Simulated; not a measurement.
Take SnSe$_{2}$ in the CdI2 type structure (space group P-3m1, No. 164; layered, stacked along the Cartesian z axis) as the base.

```
CELL_PARAMETERS angstrom
      3.84030     0.00000     0.00000
     -1.92015     3.32580     0.00000
      0.00000     0.00000     6.00399
ATOMIC_POSITIONS crystal
  Sn 0.00000 0.00000 0.00000
  Se 0.33333 0.66667 0.26538
  Se 0.66667 0.33333 0.73462
```

Cartesian axes are those of the cell as printed.

Calculations: DFT with PBE-D3(BJ), PAW potentials and a 420 eV plane-wave cutoff, scalar-relativistic without spin-orbit coupling, earlier PAW set.

For the base:

| Quantity | Result |
|---|---|
| Gap character | indirect, K–Γ (79 % along) → k = (0, 0.400, 1/3) in the run's primitive reciprocal basis |
| Pressure | 0.00 GPa |

Now apply this change: compressive biaxial strain of 4.57 % in the plane normal to [001], as in epitaxy on a mismatched substrate; the out-of-plane cell vector and the atoms relax.

**Question.** How does this affect the gap character, out-of-plane strain and pressure?

**Answer.** The gap character goes from indirect, K–Γ (79 % along) → k = (0, 0.400, 1/3) in the run's primitive reciprocal basis to indirect, k = (0, 0.100, 0.167) in the reciprocal basis of the strained run's own cell, which is set differently from the one printed above (in-plane vectors (3.665, 0, 0) and (1.832, 3.174, 0) Å, Sn at the origin, Se at (0.333, 0.333, 0.264) and (0.667, 0.667, 0.736)) → L–M (17 % along); the out-of-plane strain comes out as +4.28 %; the pressure (mean of the normal stresses, compression positive) goes from zero to 4.27 GPa.

Stability against distortions was not tested. The small gap (0.26 eV) of SnSe2 under biaxial strain −4.57 %, plane normal [001], relaxed out of plane can change with the level of theory.
